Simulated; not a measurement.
Surface: C(100) 2x1 dimer surface, 2 rows of 3 dimers, 6 layers, bottom layer H-capped and fixed, every top atom capped by H; cell 10.1 x 7.5 Å; H removed to leave two neighbouring bare sites; about 4 Å thick over the host's atoms, 24 atoms held. Calculation: PBE-D3(BJ) (plane waves to 420 eV, PAW). Sampling: 1x2x1 k points. The slab states were run without spin polarisation. Slab thickness, cell and mesh are as stated and are not converged limits. Energies are static: no zero-point or thermal part. Each state was relaxed from one prepared geometry.

One HF a cell is brought to C(100)-2x1:H with two neighbouring bare sites. Relaxed result near the molecule:

```csv
atom,x (Å),y (Å),z (Å)
H(30),3.137,3.144,7.376
C(48),6.090,0.618,6.367
C(50),5.736,1.871,5.554
H(63),5.665,0.620,7.378
C(64),6.191,3.144,6.285
C(65),7.606,3.144,6.193
C(66),5.736,4.416,5.554
C(78),6.090,5.670,6.367
H(93),5.665,5.668,7.378
F(a0),5.138,3.150,8.796
H(a1),5.611,3.138,7.935
```

Q: What is the adsorption energy against the free HF and the slab before, and how much of it is dispersion?

A: -0.51 eV (negative: bound); the D3 term gives -0.12 eV of it. Its closest contacts to the rest of the cell: H(a1)...C(64) 1.75 Å, F(a0)...H(30) 2.45 Å, H(a1)...H(30) 2.54 Å.
